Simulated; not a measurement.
A user runs the unnamed code on a (101) slab of CsPbCl3 (cut from a parent of space group no. 221; 10 atoms in the cell) and asks whether the run is sound. The aim is a self-consistent single point with DFT, PBEsol, plane waves, PAW files made with PBE.

Cell that was meant: a = 5.6798 Å, b = 8.0325 Å, c = 20.0244 Å, α = 90.00°, β = 90.00°, γ = 90.00°.

Part of the input:

Unnamed-code input:
```yaml
  lattice:
    - [5.679840, 0.000000, 0.000000]
    - [0.000000, 8.032507, 0.000000]
    - [0.000000, 0.000000, 8.541822]
  atoms:
    - { symbol: Cs, position: [0.975776, 0.625341, 0.372885] }
    - { symbol: Cs, position: [0.995389, 0.133238, 0.853661] }
    - { symbol: Pb, position: [0.488913, 0.121439, 0.387525] }
    - { symbol: Pb, position: [0.513338, 0.613158, 0.849456] }
    - { symbol: Cl, position: [0.484995, 0.361116, 0.150505] }
    - { symbol: Cl, position: [0.005872, 0.130936, 0.380874] }
    - { symbol: Cl, position: [0.504601, 0.886657, 0.146339] }
    - { symbol: Cl, position: [0.508669, 0.878010, 0.618659] }
    - { symbol: Cl, position: [0.995437, 0.633521, 0.846293] }
    - { symbol: Cl, position: [0.527010, 0.366584, 0.619119] }
kpoints:
  mp_grid:
    grid: [3, 2, 1]
```

The program printed (abridged):

```
WARN basis.ecutwfc = 420 eV, the default
WARN dft: RAYON_NUM_THREADS=1 ignored (pool sized by the plan → 1); use --threads N
   [... lines left out ...]
PAW frozen core: Cl, regenerated for the run's functional, and the local potential with it
Initial density: superposition of atomic densities (chi_scale 0.1, normalization cell, long waves kept (reshape's long-wave potential 0.02 eV rms))
Initial wavefunctions: pseudopotential atomic-orbital guess
Eigensolver: davidson
Functional: x = pbesol(κ = 0.804, μ = 0.12345679012345678), c = pbesol(β = 0.046)
SCF iter   1: F=—  HF=-41067.403918 eV  |F-HF|=—  |Δ(HF+E_count)|=         —  Δρ=2.29e-2  dr2=4.46e0  ethr=3.10e-3  ⟨swp⟩=10.2  Hψ=1136  notcnv=0
all-band conjugate gradients solve this SCF's bands
preconditioner: auto → Resta (q_TF=auto, 2.129 Å⁻¹)
SCF iter   2: F=—  HF=-41065.919669 eV  |F-HF|=—  |Δ(HF+E_count)|=    1.48e0  Δρ=1.07e-2  dr2=1.41e0  ethr=3.10e-3  ⟨swp⟩=4.8  Hψ=438  notcnv=0  defer=3
   [... lines left out ...]
SCF iter   7: F=—  HF=-41065.236428 eV  |F-HF|=—  |Δ(HF+E_count)|=   5.78e-5  Δρ=1.98e-5  dr2=2.15e-6  ethr=7.91e-8  ⟨swp⟩=2.0  Hψ=322  notcnv=0  defer=7
SCF iter   8: F=—  HF=-41065.236431 eV  |F-HF|=—  |Δ(HF+E_count)|=   2.89e-6  Δρ=6.99e-6  dr2=2.65e-7  ethr=2.44e-9  ⟨swp⟩=2.0  Hψ=365  notcnv=0  defer=7
SCF iter   9: F=-41065.236431 eV  HF=-41065.236431 eV  |F-HF|=2.42e-8  |Δ(HF+E_count)|=   2.12e-7  Δρ=1.44e-6  dr2=1.68e-8  ethr=1.14e-10  ⟨swp⟩=20.8  Hψ=1333  notcnv=0
SCF 1 converged in 9 iterations: F = -41065.236431 eV  dr2 = 1.68e-8
Free energy (F): -41065.236431 eV
Internal energy: -41065.236414 eV  (E = F + TS)
E sigma→0 (E₀):  -41065.236423 eV
Entropy (-TS):   -0.000017 eV (-0.002 meV/atom)
Fermi energy:    3.603276 eV
--- Forces (eV/Å), atoms counted from 1 ---
  atom   1  Cs    -0.03178812     0.01170235    -0.09758638
  atom   2  Cs    -0.01095391    -0.06845142     0.06185356
  atom   3  Pb     0.15093048    -0.10326234    -0.86973627
  atom   4  Pb    -0.14481777     0.24943222     0.23793941
  atom   5  Cl     0.03567249     0.39960026    -0.43701557
  atom   6  Cl    -0.16204557    -0.01259062     0.16512210
  atom   7  Cl     0.02499516    -0.30321682    -0.28622724
   [... lines left out ...]
  atom  10  Cl     0.02834217     0.52925518     0.60875448
--- Stress (GPa, compression-positive) ---
       -1.168897       0.023388       0.062995
        0.023388      -1.076581       0.084696
        0.062995       0.084696      -0.999184
  P = ⅓ Tr σ = -1.0816 GPa (-10.816 kbar)
  The stress holds the Pulay correction. Without it, at fixed plane waves, as pw.x and ABINIT print it: P = -1.0884 GPa
```

Can these results be used? Check the input.

The run is not sound. The fault is too little vacuum between periodic images. Layers that are a few Å apart interact, so the cell no longer models an isolated surface or sheet. To fix it, widen the vacuum. The run converged in 9 iterations without an error; against the sound input the free energy drops by 249 meV/atom, the largest force goes from 2.989 to 0.896 eV/Å and the gap on the mesh goes from 0.700 to 2.302 eV.

An input that runs soundly differs in these lines (not the only fix; some lines may just follow from the change or write a value another way):
```diff
-    - [0.000000, 0.000000, 8.541822]
+    - [0.000000, 0.000000, 20.024400]
-    - { symbol: Cs, position: [0.975776, 0.625341, 0.372885] }
-    - { symbol: Cs, position: [0.995389, 0.133238, 0.853661] }
-    - { symbol: Pb, position: [0.488913, 0.121439, 0.387525] }
-    - { symbol: Pb, position: [0.513338, 0.613158, 0.849456] }
-    - { symbol: Cl, position: [0.484995, 0.361116, 0.150505] }
-    - { symbol: Cl, position: [0.005872, 0.130936, 0.380874] }
-    - { symbol: Cl, position: [0.504601, 0.886657, 0.146339] }
-    - { symbol: Cl, position: [0.508669, 0.878010, 0.618659] }
-    - { symbol: Cl, position: [0.995437, 0.633521, 0.846293] }
-    - { symbol: Cl, position: [0.527010, 0.366584, 0.619119] }
+    - { symbol: Cs, position: [-0.024224, 0.625341, 0.446195] }
+    - { symbol: Cs, position: [-0.004611, 0.133238, 0.651280] }
+    - { symbol: Pb, position: [0.488913, 0.121439, 0.452440] }
+    - { symbol: Pb, position: [0.513338, 0.613158, 0.649486] }
+    - { symbol: Cl, position: [0.484995, 0.361116, 0.351334] }
+    - { symbol: Cl, position: [0.005872, 0.130936, 0.449603] }
+    - { symbol: Cl, position: [0.504601, 0.886657, 0.349557] }
+    - { symbol: Cl, position: [0.508669, 0.878010, 0.551035] }
+    - { symbol: Cl, position: [-0.004563, 0.633521, 0.648137] }
+    - { symbol: Cl, position: [0.527010, 0.366584, 0.551231] }
```

With that input, the run converged in 11 iterations: free energy E − TS (on the zero of these files) -41062.7432 eV; gap on the k-point mesh 0.70 eV; pressure averaged over the cell with its vacuum -0.80 GPa; largest force (vector length) 2.989 eV/Å (DFT, PBEsol, plane waves, PAW files made with PBE).

On the sound input: the starting cell comes from a database of computed structures (which also holds hypothetical and non-ambient phases and stackings), without a prior relaxation at this level. The slab is cut from that crystal, and its faces are unrelaxed. Its atoms were displaced at random. Spin-orbit coupling is off. Spin polarisation is off, though cut faces can carry moments; a gap of a slab can lie between surface states. The two faces of this cut differ, and no dipole correction was used. Forces in this geometry exceed 1 eV/Å.
